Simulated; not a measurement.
Base system: Mg2Ge in the anti-fluorite structure (space group Fm-3m, No. 225; a = 6.367 Å). Axes: x, y, z lie along the cube axes.

All numbers come from plane-wave PAW DFT at the r2SCAN level (unnamed code 500 eV), without spin-orbit coupling.

A first run, uniaxial strain ε_zz = +0.44 %, gives secant values C11 ≈ 120 GPa and C12 ≈ 21 GPa from its stress. A second run applies uniaxial stress, 3 GPa tension along z.

**Question.** What does linear elasticity predict for Young's modulus in the second run, and what does the run give?

**Answer.** Linear elasticity: (C11 − C12)(C11 + 2 C12)/(C11 + C12) = 110 GPa. The run gives 110 GPa; any difference comes from nonlinear terms at these strains and numerical noise.

Stability under load was not tested beyond the relaxation.
